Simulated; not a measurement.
# Response to strain in YN

Consider YN in the rock salt structure (space group Fm-3m, No. 225; a = 4.896 Å). Axes: x, y, z lie along the cube axes.

Strains are applied to the cell and any free atomic positions relax.

All numbers come from r2SCAN (PAW, no SOC).

Notes on the quantities. energy relative to the base: free energy F.

```json
[
 {"uniaxial strain ε_zz (%)": "0", "energy relative to the base (meV/atom)": "0.0"},
 {"uniaxial strain ε_zz (%)": "0.5", "energy relative to the base (meV/atom)": "?"},
 {"uniaxial strain ε_zz (%)": "1", "energy relative to the base (meV/atom)": "1.5"},
 {"uniaxial strain ε_zz (%)": "1.5", "energy relative to the base (meV/atom)": "3.2"},
 {"uniaxial strain ε_zz (%)": "2", "energy relative to the base (meV/atom)": "5.7"},
 {"uniaxial strain ε_zz (%)": "2.5", "energy relative to the base (meV/atom)": "8.7"},
 {"uniaxial strain ε_zz (%)": "3", "energy relative to the base (meV/atom)": "12.2"}
]
```

**Question.** Fit ΔE = Aε² + Bε³ (ε in %) to the rows shown and predict the withheld row.

**Answer.** Least squares on the printed values gives A = 1.54 and B = -0.062 meV/atom (largest residual 0.1 meV/atom); this predicts 0.4 meV/atom, and the run gives 0.4 meV/atom, in agreement.

Stability against distortions was not tested.
